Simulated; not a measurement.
The parent structure is TiS$_{3}$ (space group P2_1/m, No. 11; a = 4.903 Å, b = 3.373 Å, c = 8.682 Å, α = γ = 90.00°, β = 97.21°; layered, stacked along the Cartesian z axis).

Structures relaxed with PBE-D3(BJ) (PAW; 420 eV plane waves; spin-orbit coupling left out).

Base:

Simulated powder pattern, Cu Kα1, λ = 1.54056 Å (kinematic, ideal powder, no thermal factors, no anomalous dispersion; the 14 strongest lines at most, above 2 %, up to 2θ = 90°):

| 2θ (°) | I/Imax (%) | hkl |
|---|---|---|
| 10.26 | 48 | (001) |
| 19.79 | 24 | (1 0 -1) |
| 20.61 | 11 | (002) |
| 22.07 | 19 | (101) |
| 33.73 | 100 | (012) |
| 39.72 | 19 | (201) |
| 39.89 | 10 | (112) |
| 40.20 | 17 | (2 0 -2) |
| 43.71 | 18 | (1 1 -3) |
| 45.97 | 14 | (210) |
| 46.11 | 18 | (2 1 -1) |
| 47.14 | 17 | (113) |
| 48.33 | 11 | (211) |
| 54.36 | 17 | (020) |

Modification: Hf takes the place of Ti on all its sites; the structure is relaxed again.

After the change:

Simulated powder pattern, Cu Kα1, λ = 1.54056 Å (kinematic, ideal powder, no thermal factors, no anomalous dispersion; the 14 strongest lines at most, above 2 %, up to 2θ = 90°):

| 2θ (°) | I/Imax (%) | hkl |
|---|---|---|
| 10.01 | 100 | (001) |
| 19.22 | 45 | (1 0 -1) |
| 21.42 | 52 | (101) |
| 25.14 | 29 | (1 0 -2) |
| 26.85 | 23 | (011) |
| 30.66 | 26 | (110) |
| 32.16 | 87 | (012) |
| 35.78 | 15 | (200) |
| 38.18 | 15 | (112) |
| 41.99 | 28 | (1 1 -3) |
| 45.30 | 26 | (113) |
| 46.36 | 21 | (211) |
| 46.81 | 19 | (2 1 -2) |
| 50.98 | 15 | (020) |

The indices refer to each structure's own conventional cell; one index is shown for lines that coincide.

Whether these cells are dynamically stable was not tested. For HfS3 in this form, whether it has been made was not checked. The final runs are not spin-polarised.
